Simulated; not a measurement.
Ru_Si in silicon: one set of geometries, relaxed with PBE, evaluated (PAW, plane waves to 420 eV, 500 eV under r2SCAN) with PBE, r2SCAN.

Details: 64-site cell; 2×2×2 shifted k-points; start: the Si site; finite-size errors of tenths of an eV.

```tsv
quantity	PBE	r2SCAN
host gap (eV)	0.61	…
neutral formation energy against hcp Ru, silicon (eV)	0.98	…
largest moment on one atom at charge 0 (μB)	0.00	…
```

Task: Given the lower rungs, what does r2SCAN give?

Result: 
- host gap (eV), r2SCAN: 0.79
- neutral formation energy against hcp Ru, silicon (eV), r2SCAN: 1.00
- largest moment on one atom at charge 0 (μB), r2SCAN: 0.00

The program is a code for electronic structure.
